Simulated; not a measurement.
Start of a relaxation of (BeTe)7/(ZnSe)7 zinc blende (110) superlattice on BeTe:

```
CELL_PARAMETERS angstrom
      4.00514     0.00000     0.00000
      0.00000     5.66318     0.00000
      0.00000     0.00000    28.37282
ATOMIC_POSITIONS crystal
  Be 0.00000 0.00000 0.00000
  Te 0.50000 0.25000 0.00000
  Be 0.50000 0.50000 0.07058
  Te 0.00000 0.75000 0.07058
  Be 0.00000 0.00000 0.14116
  Te 0.50000 0.25000 0.14116
  Be 0.50000 0.50000 0.21174
  Te 0.00000 0.75000 0.21174
  Be 0.00000 0.00000 0.28232
  Te 0.50000 0.25000 0.28232
  Be 0.50000 0.50000 0.35290
  Te 0.00000 0.75000 0.35290
  Be 0.00000 0.00000 0.42348
  Te 0.50000 0.25000 0.42348
  Zn 0.50000 0.50000 0.49491
  Se 0.00000 0.75000 0.49491
  Zn 0.00000 0.00000 0.56719
  Se 0.50000 0.25000 0.56719
  Zn 0.50000 0.50000 0.63947
  Se 0.00000 0.75000 0.63947
  Zn 0.00000 0.00000 0.71174
  Se 0.50000 0.25000 0.71174
  Zn 0.50000 0.50000 0.78402
  Se 0.00000 0.75000 0.78402
  Zn 0.00000 0.00000 0.85629
  Se 0.50000 0.25000 0.85629
  Zn 0.50000 0.50000 0.92857
  Se 0.00000 0.75000 0.92857
```

Level of theory: PBE (plane waves to 420 eV, PAW). Spin–orbit coupling is left out. Its k-point mesh 6×4×1, Fermi–Dirac width 0.01 eV.

Held fixed: cell quantities a, b, angles; free forces relaxed under 0.02 eV/Å.

Q: What does it relax into, and how much energy is released?

A: The energy falls by 0.461 eV, and the end has space group Pmm2, which the start had and the run cannot lower.

```
CELL_PARAMETERS angstrom
      4.00514     0.00000     0.00000
      0.00000     5.66318     0.00000
      0.00000     0.00000    28.29134
ATOMIC_POSITIONS crystal
  Be 0.00000 0.97868 0.99768
  Te 0.50000 0.22652 0.00114
  Be 0.50000 0.47870 0.07094
  Te 0.00000 0.72812 0.06943
  Be 0.00000 0.97817 0.14063
  Te 0.50000 0.22809 0.14126
  Be 0.50000 0.47832 0.21174
  Te 0.00000 0.72831 0.21174
  Be 0.00000 0.97817 0.28286
  Te 0.50000 0.22809 0.28223
  Be 0.50000 0.47870 0.35254
  Te 0.00000 0.72812 0.35406
  Be 0.00000 0.97868 0.42581
  Te 0.50000 0.22652 0.42234
  Zn 0.50000 0.51668 0.49536
  Se 0.00000 0.77332 0.49334
  Zn 0.00000 0.02071 0.56625
  Se 0.50000 0.27422 0.56790
  Zn 0.50000 0.52146 0.63987
  Se 0.00000 0.77502 0.63904
  Zn 0.00000 0.02012 0.71174
  Se 0.50000 0.27385 0.71174
  Zn 0.50000 0.52146 0.78362
  Se 0.00000 0.77502 0.78444
  Zn 0.00000 0.02071 0.85723
  Se 0.50000 0.27422 0.85558
  Zn 0.50000 0.51668 0.92812
  Se 0.00000 0.77332 0.93015
```
